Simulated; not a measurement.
Start from ZrO$_{2}$ in the fluorite structure (space group Fm-3m, No. 225; a = 5.089 Å).

Structures relaxed with the program, r2SCAN, PAW, cutoff 500 eV, without spin-orbit coupling.

Base:

Simulated powder pattern, Cu Kα1, λ = 1.54056 Å (kinematic, ideal powder, no thermal factors, no anomalous dispersion; the 8 strongest lines at most, above 2 %, up to 2θ = 90°):

```json
[
 {"2θ (°)": "30.40", "I/Imax (%)": "100", "hkl": "(111)"},
 {"2θ (°)": "35.24", "I/Imax (%)": "21", "hkl": "(200)"},
 {"2θ (°)": "50.69", "I/Imax (%)": "61", "hkl": "(220)"},
 {"2θ (°)": "60.26", "I/Imax (%)": "42", "hkl": "(311)"},
 {"2θ (°)": "63.24", "I/Imax (%)": "6.2", "hkl": "(222)"},
 {"2θ (°)": "74.52", "I/Imax (%)": "8.8", "hkl": "(400)"},
 {"2θ (°)": "82.56", "I/Imax (%)": "17", "hkl": "(331)"},
 {"2θ (°)": "85.20", "I/Imax (%)": "9.2", "hkl": "(420)"}
]
```

After one change:

Simulated powder pattern, Cu Kα1, λ = 1.54056 Å (kinematic, ideal powder, no thermal factors, no anomalous dispersion; the 8 strongest lines at most, above 2 %, up to 2θ = 90°):

```
2θ (°)  I/Imax (%)
------  ----------
30.54          100
35.41           32
50.94           52
60.57           45
63.57          9.1
74.92          7.9
83.02           19
85.68           13
```

Question: Which change produced these results?
A) x(Hf) = 0.75, 12 atoms, Cmmm
B) x(Hf) = 0.333, 9 atoms, I4/mmm
C) x(Hf) = 0.5, 12 atoms, I4_1/amd

Answer: A, x(Hf) = 0.75, 12 atoms, Cmmm. Its volume per atom is 10.84 Å³ against 10.98 Å³, and its space group is Cmmm (No. 65).

Each cell is one ordered arrangement of few atoms, which overstates ordering effects compared with a random alloy. Whether these cells are dynamically stable was not tested. This is not the structure that ZrO2 has at room temperature and ambient pressure.
